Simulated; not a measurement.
The parent structure is MgS in the rock salt structure (space group Fm-3m, No. 225; a = 5.230 Å). Axes: x, y, z lie along the cube axes.

Computed with PBE/PAW, without spin-orbit coupling.

Base values:

Smallest direct gap: 3.60 eV
Band gap: 2.76 eV

The change: tensor shear ε_xy = +1.71 % (engineering shear γ = 0.0342); the atoms relax in the strained cell.

**Question.** How does this affect the stress?

**Answer.** The stress (xx, yy, zz, yz, xz, xy; compression positive) is (0.06, 0.06, -0.04, 0.00, 0.00, -1.85) GPa.

**Question.** Estimate the effect on the smallest direct gap.

**Answer.** The smallest direct gap falls by 0.175 eV to 3.43 eV.

**Question.** What does the calculation give for the band gap after the change?

**Answer.** The band gap drops by 0.20 eV (2.76 eV → 2.56 eV).

**Question.** How does this affect the energy relative to the base?

**Answer.** The energy goes up by 3.5 meV/atom.

No phonon test of stability was made.
